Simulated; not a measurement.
The parent structure is CsSnI₃ in the cubic perovskite structure (space group Pm-3m, No. 221; a = 6.271 Å).

(Cell as relaxed with PBE.)

Levels (PAW): PBE (420 eV, spin-orbit coupling left out); r2SCAN (500 eV, without spin-orbit coupling).

Each level relaxes its own structure.

| base | PBE | r2SCAN |
|---|---|---|
| volume per atom | 49.33 Å³ | 48.23 Å³ |
| lattice parameter a | 11.851 bohr | 11.762 bohr |
| band gap | 0.45 eV | 0.46 eV |

The change: cell and atoms relaxed at a pressure of 1.5 GPa.

```csv
quantity,PBE,r2SCAN
lattice parameter a,11.561 bohr,___
mean gap deformation potential ΔEg/Δln V,+4.5 eV,___
```

Problem. What does r2SCAN give?

Solution. 
- lattice parameter a, r2SCAN: 11.477 bohr
- mean gap deformation potential ΔEg/Δln V, r2SCAN: +5.1 eV

PBE's lattice parameter a lies 0.084 bohr above r2SCAN's (0.7 %); PBE's mean gap deformation potential ΔEg/Δln V lies 0.6 eV below r2SCAN's. Neither level is exact; r2SCAN is the comparison here, not a measurement.

With I present, leaving out spin-orbit coupling can change the band edges. Load acts through the strain it causes; cell and atoms are relaxed under it. No phonon test of stability was made. Many cubic perovskites are stable only at high temperature; tilts and polar distortions were not tested.
